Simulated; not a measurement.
The reference is Hf in the hcp (Mg type) structure (space group P6_3/mmc, No. 194; a = 3.198 Å, c = 5.047 Å).

The other end (x = 1) is W in the hcp (Mg type) structure (space group P6_3/mmc, No. 194; a model cell, its experimental status unchecked): 16.30 Å³/atom, gap zero; this end may not be an ambient phase.

Calculations: r2SCAN, spin-orbit coupling left out.

For the base:

| Quantity | Result |
|---|---|
| Volume per atom | 22.35 Å³ |

Perturbation: W replaces 87.5 % of the Hf, ordered in a cell of 8 atoms (starting symmetry P-6m2) and fully relaxed.

Tabulated Pauling electronegativity and covalent radius: Hf 1.30, 1.75 Å; W 2.36, 1.62 Å.

Starting cell:

```xyz
8
Lattice="0.0000 0.0000 -4.6128 -2.9226 -5.0621 0.0000 -2.9226 5.0621 0.0000" Properties=species:S:1:pos:R:3 pbc="T T T"
W     -2.9226    -3.3747    -1.1532
W     -4.3839    -0.8437    -1.1532
W     -2.9226     1.6874    -1.1532
Hf    -1.4613    -0.8437    -1.1532
W     -4.3839     0.8437    -3.4596
W     -2.9226    -1.6874    -3.4596
W     -1.4613     0.8437    -3.4596
W     -2.9226     3.3747    -3.4596
```

Task: What does the calculation give for the volume per atom after the change?

Result: The volume per atom shrinks by 5.53 Å³, from 22.35 Å³ to 16.82 Å³.

Each cell is one ordered arrangement of few atoms, which overstates ordering effects compared with a random alloy. Stability against distortions was not tested. The final runs are not spin-polarised. This is not the structure that W has at room temperature and ambient pressure.
